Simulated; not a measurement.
Ge2Sb2Te5 with two functionals, pressure 15 GPa

The parent structure is Ge2Sb2Te5 (space group P-3m1, No. 164; a = 4.293 Å, c = 17.634 Å).

(Cell as relaxed with PBE.)

Levels (PAW): PBE (420 eV, spin-orbit coupling left out); PBEsol (420 eV, no SOC).

Each level relaxes its own structure.

```tsv
base	PBE	PBEsol
volume per atom	31.28 Å³	28.95 Å³
lattice parameter a	4.293 Å	4.223 Å
band gap	0.53 eV	0.14 eV
```

One thing is altered: a hydrostatic pressure of 15 GPa.

```csv
quantity,PBE,PBEsol
c/a ratio,4.094,4.164
shortest interatomic distance,2.795 Å,2.758 Å
```

PBE's c/a ratio lies 0.0694 below PBEsol's; PBE's shortest interatomic distance lies 0.0365 Å above PBEsol's (1.3 %). Neither level is exact; PBEsol is the comparison here, not a measurement.

A case with no gap was solved on a k-mesh chosen for an insulator, which is coarse for it. Spin-orbit coupling, missing from the scalar runs, can matter with Sb and Te. Load acts through the strain it causes; cell and atoms are relaxed under it. Stability against distortions was not tested. No other phases were tried under pressure. The final runs are not spin-polarised. The zero or small gap of Ge2Sb2Te5 under pressure 15 GPa and Ge2Sb2Te5 can change with the level of theory.
